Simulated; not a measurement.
BAs (R3m), r2SCAN with spin-orbit coupling, rigid bands: Condition of this run: biaxial stress in (111) of 6.4 GPa (compression positive) (the target of the relaxation). band gap 1.18 eV, N_c = 3.68e19 cm⁻³ and N_v = 4.94e18 cm⁻³ at 300 K, direction-averaged conductivity masses of 0.302 mₑ (electrons) and 0.308 mₑ (holes). Take k_BT = 0.02585 eV.

**Question.** Find the intrinsic carrier density and the intrinsic Fermi level.

**Answer.** n_i = √(N_c N_v) exp(−E_g/2k_BT) = 1.35e19 × exp(−22.82) = 1.7e9 cm⁻³. The level lies (k_BT/2) ln(N_v/N_c) = -26 meV from mid-gap (positive towards the conduction band). Each 0.1 eV added to the gap lowers n_i by a factor of 6.9.

**Question.** What thermal injection velocity √(2k_BT/πm) limits a ballistic channel?

**Answer.** 9.79e6 cm/s for electrons and 9.69e6 cm/s for holes, a ratio of √(m_h/m_e) = 1.01, for dilute carriers and direction-averaged masses. Under this stress the masses, above all the holes', differ between [111] and the (111) plane, so a real channel's velocities depend on its direction.

**Question.** What built-in voltage has an abrupt junction with N_A = 1e16 and N_D = 1e17 cm⁻³, all dopants ionised?

**Answer.** V_bi = E_g/e − (k_BT/e) ln(N_c N_v/(N_A N_D)) = 1.18 − 0.02585 × 12.11 = 0.87 V. It follows the computed gap one for one.

Rigid, parabolic bands with the computed gap; masses take one relaxation time for all states. Geometry: cell and atoms relaxed with PBEsol.
